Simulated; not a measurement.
Consider O vacancy in rutile GeO2, charge state +2. Method: PBE, PAW (plane waves to 420 eV).

72-site cell at the relaxed PBE lattice, one k-point at (0.250, 0.250, 0.250), smearing 0.01 eV, spin-restricted, no finite-size correction. No zero-point or tunnelling terms. The charge state is imposed; whether it is stable for some Fermi level was not computed. Forms of the defect that were not tried may lie lower.

Barriers: single points on a 2×2×2 k-point mesh shifted by half a step at the bands' geometries.

The step: a nearby O atom hops onto the vacant site; the atom moves 2.58 Å along (0.11, -0.47, -0.48) of the unit cell; the moving atom starts with neighbours 2 Ge at 1.92, Ge at 1.94; O at 2.48 Å and ends with Ge at 1.88, Ge at 1.92, Ge at 1.99; O at 2.40 Å.

Problem. What is the computed migration barrier of this step (PBE, PAW)?

Solution. 1.52 eV, the same both ways. At the saddle the moving atom has neighbours Ge at 1.77, Ge at 2.13 Å. The saddle point's order was not checked.
